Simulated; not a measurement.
**A computed series for Pb: response to strain**

Start from Pb in the fcc (Cu type) structure (space group Fm-3m, No. 225; relaxed with 0.1 eV smearing).

```
Pb
1.0
    0.00000     2.46707     2.46707
    2.46707     0.00000     2.46707
    2.46707     2.46707     0.00000
Pb
1
Direct
  0.00000   0.00000   0.00000
```

Cartesian axes are those of the cell as printed.

Strains are applied to the cell and any free atomic positions relax; under biaxial strain the out-of-plane vector relaxes too.

Method: PBEsol, PAW, cutoff 420 eV, no SOC.

```json
[
 {"biaxial strain, plane normal [001], relaxed out of plane (%)": "-3", "out-of-plane strain (%)": "4.71"},
 {"biaxial strain, plane normal [001], relaxed out of plane (%)": "-2.5", "out-of-plane strain (%)": "3.93"},
 {"biaxial strain, plane normal [001], relaxed out of plane (%)": "-2", "out-of-plane strain (%)": "3.14"},
 {"biaxial strain, plane normal [001], relaxed out of plane (%)": "-1.5", "out-of-plane strain (%)": "2.33"},
 {"biaxial strain, plane normal [001], relaxed out of plane (%)": "-1", "out-of-plane strain (%)": "1.51"},
 {"biaxial strain, plane normal [001], relaxed out of plane (%)": "-0.5", "out-of-plane strain (%)": "?"},
 {"biaxial strain, plane normal [001], relaxed out of plane (%)": "0", "out-of-plane strain (%)": "0.00"}
]
```

Fit ε⊥ = −νε + γε² (strains in %) to the rows shown and predict the withheld row.

Least squares on the printed values gives ν = 1.53 (the biaxial Poisson response) and γ = 0.016 (largest residual 0.03 %); this predicts 0.77 %, and the run gives 0.74 %, 0.03 lower.

Whether these cells are dynamically stable was not tested.
